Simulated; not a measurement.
Lattice constant a (Å) along a series of related solids, from LDA (PAW).

| solid | LDA |
|---|---|
| ScAl₂ (Fd-3m, No. 227; structure not from a measured cell) | 7.453 |
| YAl₂ (Fd-3m, No. 227; structure not from a measured cell) | 7.736 |
| LaAl₂ (Fd-3m, No. 227; structure not from a measured cell) | ? |
| LuAl₂ (Fd-3m, No. 227; structure not from a measured cell) | 7.591 |

Task: Complete the blanks.

Result: 
- LaAl₂ (Fd-3m, No. 227; structure not from a measured cell), LDA: 7.994

Caveats: the relaxation could not lower the start's symmetry, so the cell can be a saddle point above a distorted one (ScAl2, YAl2, LaAl2, LuAl2). The program's density-functional and Hartree–Fock values are scalar-relativistic unless marked +SOC, with PAW data made under PBE.
